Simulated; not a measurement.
Converging the k-point mesh: a (100) slab of AlB2 (cut from a parent of space group no. 191; 9 atoms in the cell)

```
CELL_PARAMETERS angstrom
      3.00097     0.00000     0.00000
      0.00000     3.25022     0.00000
      0.00000     0.00000    20.93038
ATOMIC_POSITIONS crystal
  Al 0.25000 0.00000 0.37583
  B  0.75000 0.50000 0.33444
  B  0.75000 0.50000 0.41722
  Al 0.75000 0.00000 0.50000
  B  0.25000 0.50000 0.45861
  B  0.25000 0.50000 0.54139
  Al 0.25000 0.00000 0.62417
  B  0.75000 0.50000 0.58278
  B  0.75000 0.50000 0.66556
```

Method: PBEsol, PAW files made with PBE (plane waves).

Base settings: basis.ecutwfc = 420 eV; kpoints.mp_grid.grid = 10 9 1; hamiltonian.xc = pbesol; hamiltonian.pseudopotentials = {kind: paw} (the program's default PAW files); scf.occupations.method = gaussian; scf.occupations.width = 0.1 eV.

Only quantities that move along the ladder and can be compared are tabulated.

The count of work is k-points × plane waves × bands × iterations; it is no time. 

The starting cell has typed, rounded lattice constants, without a prior relaxation at this level. The slab is cut from that crystal, and its faces are unrelaxed. Its lattice was rescaled by up to half a per cent. Spin polarisation is off, though cut faces can carry moments; the slab shows no gap. In the base run, forces exceed 1 eV/Å.

```csv
kpoints.mp_grid.grid,free energy less the last step's (meV/atom),largest difference of a force vector from the last step's (eV/Å),count of work / last
2 2 1,197.44,1.228,0.024
3 2 1,119.40,1.246,0.024
3 3 1,56.91,0.978,0.024
4 4 1,25.84,0.320,0.048
5 5 1,14.36,0.384,0.048
6 6 1,-2.09,0.148,0.086
7 6 1,2.94,0.122,0.076
8 7 1,-0.33,0.104,0.11
9 9 1,-0.41,0.042,0.12
10 9 1,-3.89,0.022,0.14
11 10 1,-0.11,0.074,0.17
13 12 1,0.97,0.073,0.23
15 14 1,0.44,0.056,0.30
17 16 1,0.16,0.011,0.39
20 19 1,0.27,0.019,0.52
24 22 1,0.01,0.013,0.74
28 26 1,0.00,0.000,1.0
```

Coarsest kpoints.mp_grid.grid that holds the forces within 0.01 eV/Å: not settled: the last two steps still differ by 0.013 eV/Å, over half the tolerance, so the ladder does not show it.

Coarsest kpoints.mp_grid.grid that holds the free energy within 0.5 meV/atom of the last step, with all finer ones: 15 14 1, at 0.30 of the last step's count of work; the step before is off by 0.97 meV/atom.

Keys are those of the program.
